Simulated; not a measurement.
Functionals compared on the (110) surface of rutile GeO2 in its 1x1 cell (cut with top plane O, bottom plane O), outermost plane spacing 1.22 Å in the ideal cut, in the program (plane waves, PAW). The structure was relaxed with PBE; the other rows are single points on it, each with its references at the same level. Cutoff 420 eV (500 eV for r2SCAN). Ionisation potential less electron affinity is the bulk band gap; PBE's edges come from a band calculation, the others move with the bulk's levels on the slab's mesh. HSE06 used the coarser mesh 5x3x1.

Set-up: 24 atoms, Ge8O16, 12.0 Å thick at the start; mesh 9x4x1; 0.025 eV smearing; dipole correction on; all atoms relaxed; start symmetry kept, larger cells not searched; no spin, no spin-orbit, no U. These notes are the PBE run's.

| functional | surface energy (J/m²) | ionisation potential (eV) | electron affinity (eV) | rough cost of the single point |
|---|---|---|---|---|
| PBE | 0.77 | 7.77 | 6.54 | – |
| LDA | 1.24 | 8.07 | 6.94 | around 2.6 core-minutes (rough) |
| PBEsol | 1.00 | 7.78 | 6.62 | about 2.4 core-minutes (a rough figure) |
| RPBE | ___ | ___ | ___ | very roughly 2.6 core-minutes |
| r2SCAN | 1.14 | 8.30 | 6.40 | very roughly 5 core-minutes |
| HSE06 | 1.03 | 9.25 | 6.15 | very roughly 20 core-minutes |

Problem. Fill in the missing entries.

Solution. 
- RPBE, surface energy (J/m²): 0.54
- RPBE, ionisation potential (eV): 7.65
- RPBE, electron affinity (eV): 6.35

The program is a first-principles code.
